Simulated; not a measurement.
## Parameter sweep on a sheet of Te2Pd (3 atoms in the cell)

```
CELL_PARAMETERS angstrom
      3.97395     0.00000     0.00000
     -1.98697     3.44154     0.00000
      0.00000     0.00000    17.23105
ATOMIC_POSITIONS crystal
  Pd 0.03938 0.02912 0.49867
  Te 0.31023 0.65694 0.59441
  Te 0.65039 0.31395 0.40692
```

Base run A: PBE, self-consistent single point.

Its settings: basis.ecutwfc = 420 eV; kpoints.mp_grid.grid = 10 10 1; hamiltonian.xc = pbe; hamiltonian.pseudopotentials = {kind: paw} (the program's default PAW files); scf.occupations.method = cold; scf.occupations.width = 0.05 eV.

The starting cell was generated: these elements placed on a structure prototype, without a prior relaxation; it need not be a known phase or ordering of this composition. Its atoms were displaced at random. Spin polarisation is off. In the base run, forces exceed 1 eV/Å.

ΔF is the free energy per atom less that of run A. 

| run | kpoints.mp_grid.grid, kpoints.mp_grid.shift | ΔF (meV/atom) | largest force (eV/Å) | k-points |
|---|---|---|---|---|
| A | 10 10 1, default | 0.00 | 1.284 | 52 |
| B | 8 8 1, default | -8.7 | 1.224 | 34 |
| C | 8 8 1, 0.5 0.5 0 | 0.38 | 1.248 | 32 |
| D | 9 9 1, default | -4.5 | 1.257 | 41 |
| E | 9 9 1, 0.5 0.5 0 | -1.30 | 1.258 | 41 |
| F | 10 10 1, 0.5 0.5 0 | -3.1 | 1.227 | 50 |
| G | 11 11 1, default | -0.37 | 1.289 | 61 |
| H | 11 11 1, 0.5 0.5 0 | -3.1 | 1.222 | 61 |
| I | 10 10 1, 0.5 0 0 | -2.9 | 1.252 | 50 |

Run I against A: The free energy falls by 2.9 meV/atom and the largest force goes from 1.284 to 1.252 eV/Å.

Run E against A: The free energy falls by 1.3 meV/atom and the largest force goes from 1.284 to 1.258 eV/Å.

Keys are those of the program.
